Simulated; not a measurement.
## Unnamed-code run on TlI (Cm, 4 atoms in the cell): self-consistent single point

Method of the run: PBEsol, default PAW files made with PBE (plane waves; the unnamed code).

Input:

Unnamed-code input:
```yaml
# TlI
crystal:
  lattice:
    - [2.344758, -6.563717, 0.000000]
    - [2.344758, 6.563717, 0.000000]
    - [0.000000, 0.000000, 5.259391]
  atoms:
    - { symbol: Tl, position: [0.391540, 0.608460, 0.759507] }
    - { symbol: Tl, position: [0.608460, 0.391540, 0.250000] }
    - { symbol: I, position: [0.136010, 0.863990, 0.750000] }
    - { symbol: I, position: [0.863990, 0.136010, 0.250000] }
basis:
  ecutwfc: 30.9 Ry
kpoints:
  mp_grid:
    grid: [4, 4, 3]
hamiltonian:
  xc: pbesol
  pseudopotentials:
    kind: paw
scf:
  occupations:
    method: fixed
output:
  forces: true
  eigenvalues: true
  stress: true
```

Output (repeated stretches shortened):

```
WARN dft: RAYON_NUM_THREADS=1 ignored (pool sized by the plan → 1); use --threads N
Pseudopotentials: kind: paw
Pseudopotential: Tl, paw, valence charge 13
Pseudopotential: I, paw, valence charge 17
Crystal: 4 atoms, lattice volume = 161.888 Å³
Basis set: ecut = 420.4159175005146 eV, 3163 PW (Γ), exchange–correlation on 96×96×72 points (8 copies of the dense FFT grid, shifted against one another)
Bands: 36, of which v1, the nominal top of the filled ones, is band 30 counted from 1 (29 counted from 0)
Symmetry: 2 space group operations
Space group: Cm (ITA 8), of the structure as read, at distance tolerance 5.5e-5 Å
k-points: 17 of 48 (time reversal used)
PAW frozen core: Tl, regenerated for the run's functional, and the local potential with it
PAW frozen core: I, regenerated for the run's functional, and the local potential with it
Initial density: superposition of atomic densities (neutral atoms: chi_scale 0, normalization atom), corrected by the library's trained network
Initial wavefunctions: pseudopotential atomic-orbital guess
Eigensolver: davidson
Functional: x = pbesol(κ = 0.804, μ = 0.12345679012345678), c = pbesol(β = 0.046)
SCF iter   1: F=—  HF=-37458.218640 eV  |F-HF|=—  |Δ(HF+E_count)|=         —  Δρ=2.15e-3  dr2=1.36e-2  ethr=1.77e-3  ⟨swp⟩=5.7  Hψ=2091  notcnv=0  defer=60
all-band conjugate gradients solve this SCF's bands
preconditioner: auto → Resta (q_TF=auto, 2.312 Å⁻¹)
SCF iter   2: F=—  HF=-37458.211413 eV  |F-HF|=—  |Δ(HF+E_count)|=   7.23e-3  Δρ=1.12e-3  dr2=3.09e-3  ethr=2.26e-5  ⟨swp⟩=2.9  Hψ=1112  notcnv=0  defer=68
SCF iter   3: F=—  HF=-37458.211099 eV  |F-HF|=—  |Δ(HF+E_count)|=   3.14e-4  Δρ=2.85e-4  dr2=1.41e-4  ethr=5.16e-6  ⟨swp⟩=3.1  Hψ=1215  notcnv=0  defer=68
SCF iter   4: F=—  HF=-37458.211067 eV  |F-HF|=—  |Δ(HF+E_count)|=   3.23e-5  Δρ=1.17e-4  dr2=2.94e-5  ethr=2.34e-7  ⟨swp⟩=2.0  Hψ=1094  notcnv=0  defer=67
SCF iter   5: F=—  HF=-37458.211077 eV  |F-HF|=—  |Δ(HF+E_count)|=   9.66e-6  Δρ=4.00e-5  dr2=3.18e-6  ethr=4.90e-8  ⟨swp⟩=2.0  Hψ=720  notcnv=0  defer=58
SCF iter   6: F=—  HF=-37458.211079 eV  |F-HF|=—  |Δ(HF+E_count)|=   2.30e-6  Δρ=8.69e-6  dr2=1.65e-7  ethr=5.30e-9  ⟨swp⟩=2.0  Hψ=720  notcnv=0  defer=59
SCF iter   7: F=-37458.211079 eV  HF=-37458.211079 eV  |F-HF|=5.62e-9  |Δ(HF+E_count)|=   1.30e-7  Δρ=1.68e-6  dr2=7.51e-9  ethr=1.67e-10  ⟨swp⟩=12.8  Hψ=3437  notcnv=0
SCF 1 converged in 7 iterations: F = -37458.211079 eV  dr2 = 7.51e-9
SCF converged after 7 iterations
Free energy (F): -37458.211079 eV
Harris-Foulkes:  -37458.211079 eV  (|F-HF|=5.62e-9)
Internal energy: -37458.211079 eV  (E = F + TS)
E sigma→0 (E₀):  -37458.211079 eV
Fermi energy:    4.848312 eV
--- Per-component energies (eV) ---
  E_band       = -853.147357
  E_kinetic    = 1039.488163
  E_local      = -6136.759287  (includes V_loc(G=0)·N_el)
  E_nonlocal   = 461.822341
  E_hartree    = 2848.178487
  E_xc         = -710.877450
  E_vxc        = -539.218228  (∫ρ·V_xc dr)
  E_paw        = -29504.042959  (= ΣΔE_a)
  E_vpaw       = -1374.841694  (= ΣTr[D̂ρ^β])
  E_aug_tail   = 0.000083  (compensation charges beyond the density's cutoff)
  E_ewald      = -5456.921270
  E_core_change = 0.900814  (= ΣΔE_core)
  E_smearing   = -0.000000  (= −TS)
  E_closure    = 0.000000  (closes the sum)
  Σ components = -37458.211079   (vs F -37458.211079, Δ=0.00e0)
--- Forces (eV/Å), atoms counted from 1 ---
  atom   1  Tl     0.00000000     0.07351889    -0.02328878
  atom   2  Tl    -0.00000000    -0.07394593     0.00897112
  atom   3  I     -0.00000000     0.01589883    -0.00092487
  atom   4  I      0.00000000    -0.01547357     0.01524451
  max |Σ_I F_I| component: 1.97e-6 eV/Å
--- Stress (GPa, compression-positive) ---
       -1.372330      -0.000000       0.000000
       -0.000000      -1.306748      -0.001562
        0.000000      -0.001562      -1.454639
  P = ⅓ Tr σ = -1.3779 GPa (-13.779 kbar)
  The stress holds the Pulay correction. Without it, at fixed plane waves, as pw.x and ABINIT print it: P = -1.4018 GPa
--- Band table (eV; the first three rows and the last of 17) ---
  k-point 0: bands = ["-38.6699", "-38.6684", "-38.6684", "-38.6681", "-38.6667", "-38.6665", "-38.6633", "-38.6629", "-38.6614", "-38.6611", "-6.6305", "-6.3474", "-5.1509", "-5.1173", "-5.0799", "-5.0711", "-5.0708", "-5.0558", "-5.0492", [...]
  k-point 1: bands = ["-38.6699", "-38.6684", "-38.6684", "-38.6681", "-38.6667", "-38.6665", "-38.6633", "-38.6629", "-38.6614", "-38.6610", "-6.4867", "-6.3394", "-5.1350", "-5.1156", "-5.0966", "-5.0907", "-5.0598", "-5.0512", "-5.0463", [...]
  k-point 2: bands = ["-38.6699", "-38.6684", "-38.6684", "-38.6681", "-38.6667", "-38.6665", "-38.6633", "-38.6629", "-38.6614", "-38.6611", "-6.5115", "-6.2965", "-5.1472", "-5.1043", "-5.0955", "-5.0813", "-5.0725", "-5.0661", "-5.0505", [...]
  k-point 16: bands = ["-38.6699", "-38.6684", "-38.6684", "-38.6681", "-38.6667", "-38.6665", "-38.6633", "-38.6629", "-38.6614", "-38.6610", "-6.3784", "-6.3725", "-5.1356", "-5.1029", "-5.0920", "-5.0903", "-5.0823", "-5.0566", "-5.0554", [...]
```

The run converged in 7 iterations.

The starting cell comes from a database of computed structures (which also holds hypothetical and non-ambient phases and stackings), without a prior relaxation at this level. Its lattice was rescaled by up to half a per cent. One atom was moved a little off its site on purpose. Spin-orbit coupling is off. The unnamed code's pressure includes its estimate of the finite-basis (Pulay) stress.
